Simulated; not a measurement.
Abridged output:

```
Relaxation: its limit of steps is 60 (relax.max_steps)
Pseudopotential: Al, paw, valence charge 3
Pseudopotential: B, paw, valence charge 3
Crystal: 3 atoms, lattice volume = 24.783 Å³
Basis set: ecut = 420 eV, 467 PW (Γ), exchange–correlation on 40×40×48 points (8 copies of the dense FFT grid, shifted against one another)
Bands: 9, of which v1, the nominal top of the filled ones, is band 5 counted from 1 (4 counted from 0)
Symmetry: 24 space group operations
k-points: 296 of 4536
Functional: x = pbe(κ = 0.804, μ = 0.2195149727645171), c = pbe(β = 0.06672455060314922)
SCF iter   1: F=—  HF=-849.441293 eV  |F-HF|=—  |Δ(HF+E_count)|=         —  Δρ=2.96e-3  dr2=2.06e-3  ethr=1.77e-3  ⟨swp⟩=5.5  Hψ=18269  notcnv=0
SCF iter   2: F=—  HF=-849.441141 eV  |F-HF|=—  |Δ(HF+E_count)|=   1.51e-4  Δρ=1.74e-3  dr2=7.63e-4  ethr=2.29e-5  ⟨swp⟩=1.2  Hψ=5138  notcnv=0  defer=2
SCF 1 converged in 6 iterations: F = -849.440937 eV  dr2 = 5.04e-11
relax step   1: F+E_penalty+E_count = -849.44093682 eV  Δ(F+E_penalty+E_count) = +0.000e0 eV  max|allowed force component| = 3.392e-17 eV/Å  Δτ_max = 0.0000 Å  P = +7.499 GPa  Ω = 24.783 Å³  (6 SCF iters, dr2 threshold 1.00e-7 eV, accepted)
[... steps on the carried basis left out ...]
relax step   8: F+E_penalty+E_count = -849.42504271 eV  Δ(F+E_penalty+E_count) = +3.695e-6 eV  max|allowed force component| = 2.776e-17 eV/Å  Δτ_max = 0.0000 Å  P = +10.000 GPa  Ω = 24.491 Å³  stress off target by 3.25e-4 GPa  SCF on the basis re-selected at this cell (its energy is not comparable with the rows above)  (4 SCF iters)
SCF converged after 4 iterations
Free energy (F): -849.425043 eV
Internal energy: -849.422069 eV  (E = F + TS)
E sigma→0 (E₀):  -849.423556 eV
Entropy (-TS):   -0.002974 eV (-0.991 meV/atom)
Fermi energy:    12.519097 eV
--- Forces (eV/Å), atoms counted from 1 ---
  atom   1  Al     0.00000000    -0.00000000     0.00000000
  atom   2  B     -0.00000000    -0.00000000     0.00000000
  atom   3  B      0.00000000     0.00000000    -0.00000000
--- Stress (GPa, compression-positive) ---
       10.000325       0.000000      -0.000000
        0.000000      10.000325       0.000000
       -0.000000       0.000000      10.000123
  P = ⅓ Tr σ = 10.0003 GPa (100.003 kbar)
--- Relaxed structure (6 steps of the walk, 6 accepted, 2 SCFs on fresh bases) ---
  cell:  # Å, volume = 24.4911 Å³
    - [2.967676462123382, -2.8776188325852328e-11, -4.760664732340433e-19]
    - [-1.4838382310367701, 2.5700832064263643, 2.3803323661302167e-19]
    - [-5.163027503939687e-19, -2.8432087102271613e-33, 3.2110342774437943]
  atoms:
    - { symbol: Al, position: [-2.4823515269888814e-37, -1.7118591377651818e-35, 1.448908652612274e-70] }
    - { symbol: B, position: [0.6666666666666666, 0.33333333333333337, 0.5] }
    - { symbol: B, position: [0.3333333333333333, 0.6666666666666667, 0.5] }
```

**Question.** What was computed, and what are the main results?

**Answer.** AlB2, 3 atoms in the cell, with PBE (PAW, no spin-orbit coupling), from a series relaxed to a target (pressure 10 GPa). The last SCF converged to F = -849.425043 eV, or -283.1417 eV per atom, at a pressure of 10.00 GPa. The total energy compares only with runs of the same code, potentials and settings.

Load acts through the strain it causes; cell and atoms are relaxed under it. Stability against distortions was not tested. Competing high-pressure phases were not computed. The final runs are not spin-polarised. The cell was made from AlB2 (space group P6/mmm, No. 191) by this change: pressure 10 GPa.

Keys are those of the program.
